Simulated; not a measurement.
A15 Cr3Si was calculated with r²SCAN (PAW).

Total energies, extrapolated to zero smearing (they compare only within this program, potentials and cutoff):

Magnetic elements are taken in their magnetic phases.

| system | energy (eV/atom) |
|---|---|
| A15 Cr3Si, relaxed | -2696.9575 |
| antiferromagnetic bcc Cr | -3382.7150 |
| diamond-structure Si | -639.0669 |

Question: Work out the enthalpy of formation per atom.

Answer: ΔH_f ≈ ΔE = -2696.9575 − [3 × (-3382.7150) + 1 × (-639.0669)]/4 = -0.155 eV/atom (0 K, no vibrations). The reference value is -0.282 ± 0.01 eV/atom (measured, 298 K, copied from a table, unchecked, not corrected to a static lattice; as tabulated in Wang et al. (2021), doi:10.1038/s41598-021-94550-5), a difference of +0.127 eV/atom.

The PAW data were made under PBE.
